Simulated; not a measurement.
Thickness series in MgS

Base system: MgS in the rock salt structure (space group Fm-3m, No. 225; a = 5.2297 Å). Axes: x, y, z lie along the cube axes.

Free-standing slabs (2 atom(s) a layer) normal to the z axis with 15 Å of vacuum; in-plane cell held at bulk.

Method: PBE (plane waves to 420 eV, PAW, without spin-orbit coupling).

Candidates:
(a) 7 layers
(b) 2 layers
(c) 5 layers
(d) 6 layers

Base values:

- Band gap: 2.76 eV

Question: Order them by band gap, highest first.

Answer: (b) 2 layers (3.20 eV), (d) 6 layers (2.78 eV), (c) 5 layers (2.72 eV), (a) 7 layers (2.70 eV)

Whether these cells are dynamically stable was not tested.

The program is a code for electronic structure.
